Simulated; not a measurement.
## What x(Zr) = 0.5, 12 atoms, I4_1/amd does to HfO2

Base system: HfO2 in the fluorite structure (space group Fm-3m, No. 225; a = 5.059 Å).

The other end (x = 1) is ZrO2 in the fluorite structure (space group Fm-3m, No. 225): 10.98 Å³/atom, gap 3.89 eV; this end may not be an ambient phase.

Perturbation: a fraction x = 0.5 of the Hf sites is given to Zr, ordered in a cell of 12 atoms (starting symmetry I4_1/amd) and fully relaxed.

The values are results of plane-wave PAW DFT at the r2SCAN level (unnamed code 500 eV), no SOC, earlier PAW set, not measurements. Settings: 9×9×9 k-points, 0.05 eV Fermi–Dirac smearing, for the changed cell.

| quantity | base | changed | shift |
|---|---|---|---|
| volume per atom | 10.79 Å³ | 10.89 Å³ | +0.10 Å³ |
| density | 10.80 g/cm³ | 8.48 g/cm³ | -2.314 g/cm³ |
| band gap | 4.30 eV | 4.02 eV | -0.28 eV |
| gap character (in this cell's own zone, which can be folded) | – | direct at Γ | – |
| valence-band top at Γ (three highest levels, from the VBM) | – | 0.00, -0.23, -0.25 eV | – |
| mixing energy | – | 0 meV/atom | – |
| deviation of the volume from the linear (Vegard-type) interpolation | – | 0.0 % | – |
| bowing parameter b of this ordering, from Eg = [1−x] Eg[0] + x Eg[1] − b x [1−x] | – | 0.3 eV | – |
| mean first-shell distances | – | Hf–O 2.192 Å (end compound 2.191 Å), Zr–O 2.202 Å (end compound 2.204 Å) | – |

These are small ordered cells, not random alloys; other orderings at the same x differ. With Hf present, leaving out spin-orbit coupling can change the band edges. Whether these cells are dynamically stable was not tested. This is not the structure that HfO2 has at room temperature and ambient pressure. This is not the structure that ZrO2 has at room temperature and ambient pressure. k-point labels follow each cell's own Brillouin zone.
